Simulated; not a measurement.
A structure of Pb(Se,Te) alloy cell Pb2SeTe (rock salt start) off equilibrium:

```
CELL_PARAMETERS angstrom
     -0.00007     6.39280     6.39360
      6.39613    -0.00016     6.39368
      6.39585     6.39261     0.00012
ATOMIC_POSITIONS crystal
  Pb 0.98492 0.99866 0.00103
  Pb 0.98640 0.00489 0.51069
  Pb 0.98862 0.50919 0.00335
  Pb 0.98719 0.49961 0.49757
  Pb 0.51785 0.00247 0.00426
  Pb 0.50640 0.99078 0.49668
  Pb 0.50215 0.48986 0.99170
  Pb 0.51618 0.49945 0.49659
  Se 0.25509 0.25084 0.24784
  Te 0.25353 0.24968 0.75216
  Te 0.25042 0.75077 0.25116
  Te 0.24725 0.74993 0.74886
  Te 0.74798 0.25022 0.24791
  Se 0.75309 0.25126 0.74793
  Se 0.75202 0.75178 0.25378
  Se 0.74942 0.75165 0.75245
```

Level of theory: PBE (plane waves to 420 eV, PAW). Spin–orbit coupling is left out. Its k-point mesh 4×4×4, Fermi–Dirac width 0.01 eV.

Task: What forces act on the atoms (eV/Å, in the order given), and what is the pressure?

Result: 
| atom | Fx | Fy | Fz |
|---|---|---|---|
| Pb1 | -0.030 | 0.166 | 0.204 |
| Pb2 | -0.206 | -0.023 | -0.033 |
| Pb3 | -0.155 | 0.020 | -0.012 |
| Pb4 | 0.015 | 0.243 | 0.205 |
| Pb5 | -0.026 | -0.262 | -0.248 |
| Pb6 | 0.168 | -0.053 | 0.005 |
| Pb7 | 0.217 | 0.048 | -0.034 |
| Pb8 | 0.040 | -0.151 | -0.181 |
| Se9 | 0.039 | 0.000 | -0.023 |
| Te10 | 0.021 | -0.022 | -0.016 |
| Te11 | -0.031 | -0.014 | 0.046 |
| Te12 | 0.004 | 0.024 | 0.056 |
| Te13 | 0.031 | 0.037 | 0.030 |
| Se14 | 0.026 | 0.002 | -0.034 |
| Se15 | -0.072 | -0.028 | -0.033 |
| Se16 | -0.042 | 0.013 | 0.067 |

Pressure: 0.15 GPa.
